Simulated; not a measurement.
Consider a (001) superlattice of 1 unit cells of BaTiO3 and 9 of SrHfO3 (both in the cubic perovskite type), in-plane lattice that of SrHfO3; the cell holds Ba1O30Ti1Sr9Hf9 (BaTiO3 and SrHfO3 held in this type, which need not be the stable form; untilted, as the cell's symmetry holds it, where a distortion can lie lower; ending in P4mm with a mean c/a of 0.99, so no longer cubic).

These are PBE (plane waves to 420 eV, PAW) values and carry that method's errors. No spin–orbit coupling; the runs are not spin-polarised; PBE gaps are too small against experiment. Its k-point mesh 6×6×1, Fermi–Dirac width 0.01 eV.

**Question.** Predict its period and gap.

**Answer.** The period comes out as 41.27 Å, the in-plane lattice vector is 4.150 Å and the strain of bulk BaTiO3 held on this lattice, in plane and along the normal is +3.26 %, then -2.14 %. The PBE gap of the superlattice over the mesh and listed points off it is 1.83 eV.
